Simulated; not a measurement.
Start from MgTe in the wurtzite structure (space group P6_3mc, No. 186; a = 4.6089 Å, c = 7.5001 Å). Axes: x lies along a and z along c of the hexagonal cell.

Method: PBE, scalar-relativistic without spin-orbit coupling.

One thing is altered: tensor shear ε_xz = +1.67 % (engineering shear γ = 0.0334), atoms relaxed at fixed cell.

Question: Predict the stress tensor and what it implies for the stiffness.

Answer: Stress of the strained cell less that of the base (GPa, compression positive):
```
  -0.02    0.00   -0.35
   0.00    0.00    0.00
  -0.35    0.00    0.01
```

Then −Δσ/γ with γ = 2ε = 0.0334 gives secant stiffness values (nonlinear terms included at this strain): C55 ≈ 11 GPa.

Stability against distortions was not tested.
